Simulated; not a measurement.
Unnamed-code run on Hf₂CoP (Pm, 8 atoms in the cell): self-consistent single point.

Method of the run: PBEsol, default PAW files made with PBE (plane waves; the unnamed code).

```xyz
8
Lattice="5.1272 0.0000 0.0000 0.0000 3.5468 0.0000 -2.4234 0.0000 6.9081" Properties=species:S:1:pos:R:3 pbc="T T T"
Hf     2.5946     0.8867     3.9429
Hf     0.1092     2.6601     3.0153
Hf     1.3202     0.8867     0.5645
Hf     1.3836     2.6601     6.3436
Co     0.1224     0.8867     4.9095
Co     2.5815     2.6601     1.9986
P      3.9067     0.8867     1.4580
P     -1.2029     2.6601     5.4501
```

Reference input (self-consistent single point, DFT, PBEsol, plane waves, default PAW files made with PBE): basis.ecutwfc = 30.9 Ry; kpoints.mp_grid.grid = 5 7 3; hamiltonian.xc = pbesol; hamiltonian.pseudopotentials = {kind: paw} (the program's default PAW files); scf.occupations.method = gaussian; scf.occupations.width = 0.0073 Ry. This run's input differs from it in these lines:

Unnamed-code input:
```diff
@@ -19,3 +19,3 @@
   mp_grid:
-    grid: [5, 7, 3]
+    grid: [8, 12, 5]
 hamiltonian:
@@ -26,4 +26,4 @@
   occupations:
-    method: gaussian
-    width: 0.0073 Ry
+    method: fermi_dirac
+    width: 0.0735 Ry
 output:
```

Output (repeated stretches shortened):

```
SCF iter   1: F=—  HF=-74076.196823 eV  |F-HF|=—  |Δ(HF+E_count)|=         —  Δρ=6.52e-2  dr2=6.13e0  ethr=1.77e-3  ⟨swp⟩=6.2  Hψ=63495  notcnv=0
all-band conjugate gradients solve this SCF's bands
preconditioner: auto → Kerker (q_TF=auto, 2.804 Å⁻¹)
SCF iter   2: F=—  HF=-74075.911517 eV  |F-HF|=—  |Δ(HF+E_count)|=   2.85e-1  Δρ=3.52e-2  dr2=2.09e0  ethr=1.77e-3  ⟨swp⟩=1.0  Hψ=19698  notcnv=0
   [... lines left out ...]
SCF iter   7: F=—  HF=-74075.724403 eV  |F-HF|=—  |Δ(HF+E_count)|=   4.34e-5  Δρ=1.36e-4  dr2=2.05e-5  ethr=4.32e-8  ⟨swp⟩=2.1  Hψ=30282  notcnv=0
SCF iter   8: F=—  HF=-74075.724387 eV  |F-HF|=—  |Δ(HF+E_count)|=   1.57e-5  Δρ=4.07e-5  dr2=1.50e-6  ethr=1.38e-8  ⟨swp⟩=2.2  Hψ=30592  notcnv=0
SCF iter   9: F=—  HF=-74075.724387 eV  |F-HF|=—  |Δ(HF+E_count)|=   4.50e-7  Δρ=1.77e-5  dr2=4.03e-7  ethr=1.01e-9  ⟨swp⟩=2.0  Hψ=29262  notcnv=0
SCF iter  10: F=-74075.724387 eV  HF=-74075.724387 eV  |F-HF|=1.69e-8  |Δ(HF+E_count)|=   3.46e-8  Δρ=3.56e-6  dr2=1.93e-8  ethr=6.76e-11  ⟨swp⟩=8.6  Hψ=80537  notcnv=0
SCF 1 converged in 10 iterations: F = -74075.724387 eV  dr2 = 1.93e-8
Free energy (F): -74075.724387 eV
Internal energy: -74056.650784 eV  (E = F + TS)
E sigma→0 (E₀):  -74066.187586 eV
Entropy (-TS):   -19.073603 eV (-2384.200 meV/atom)
Fermi energy:    20.092140 eV
--- Forces (eV/Å), atoms counted from 1 ---
  atom   1  Hf     0.30863347     0.00000000     0.26784249
  atom   2  Hf    -0.28288020     0.00000000    -0.77252727
  atom   3  Hf    -0.88635448     0.00000000    -0.50495388
  atom   4  Hf     0.84478100     0.00000000     0.59829667
  atom   5  Co    -0.69606637     0.00000000     0.41579682
  atom   6  Co     0.69121155     0.00000000    -0.19628994
  atom   7  P      0.10400665     0.00000000     0.08423062
  atom   8  P     -0.08333893     0.00000000     0.10760042
--- Stress (GPa, compression-positive) ---
        9.524802      -0.000000       0.346321
       -0.000000      12.015943      -0.000000
        0.346322      -0.000000      10.484076
  P = ⅓ Tr σ = 10.6749 GPa (106.749 kbar)
  The stress holds the Pulay correction. Without it, at fixed plane waves, as pw.x and ABINIT print it: P = 10.6049 GPa
```

The run converged in 10 iterations. Against the reference run the free energy goes down by 1.21 eV/atom, the pressure goes from 0.23 to 10.67 GPa and the largest force goes from 0.397 to 1.035 eV/Å.

The starting cell comes from a database of computed structures (which also holds hypothetical and non-ambient phases and stackings), without a prior relaxation at this level. Its lattice was rescaled by up to half a per cent. One atom was moved a little off its site on purpose. Spin polarisation is off, so a magnetic state, if there is one, cannot be reached. The pressure of about 11 GPa and the forces above 1 eV/Å come mostly from the very wide Fermi–Dirac smearing (0.0735 Ry), which acts as a very high electronic temperature. They don't show that the cell is far from its equilibrium volume: with the narrow smearing of the reference run the same cell is nearly free of pressure. The unnamed code's pressure includes its estimate of the finite-basis (Pulay) stress.

Cost on one core of a shared machine: roughly 6 min.
